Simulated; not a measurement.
## Response to strain in CsPbCl3

Start from CsPbCl3 in the cubic perovskite structure (space group Pm-3m, No. 221).

```
CsPbCl3
1.0
    5.61875     0.00000     0.00000
    0.00000     5.61875     0.00000
    0.00000     0.00000     5.61875
Cs Pb Cl
1 1 3
Direct
  0.00000   0.00000   0.00000
  0.50000   0.50000   0.50000
  0.50000   0.00000   0.50000
  0.00000   0.50000   0.50000
  0.50000   0.50000   0.00000
```

Cartesian axes are those of the cell as printed.

Strains are applied to the cell and any free atomic positions relax; under biaxial strain the out-of-plane vector relaxes too.

Computed with PBEsol, no spin-orbit coupling.

| biaxial strain, plane normal [001], relaxed out of plane (%) | band gap (eV) |
|---|---|
| -3 | 1.36 |
| -2.4 | ? |
| -1.8 | 1.56 |
| -1.2 | 1.66 |
| -0.6 | 1.75 |
| 0 | 1.83 |

Fit E_g = E₀ + Dε (ε in %) to the rows shown and predict the withheld row.

Least squares on the printed values gives E₀ = 1.84 eV, D = 158 meV per % of strain (largest residual 0.01 eV); this predicts 1.46 eV, and the run gives 1.46 eV, in agreement.

Spin-orbit coupling, missing from the scalar runs, can matter with Pb. Whether these cells are dynamically stable was not tested. Many cubic perovskites are stable only at high temperature; tilts and polar distortions were not tested. This is not the structure that CsPbCl3 has at room temperature and ambient pressure.
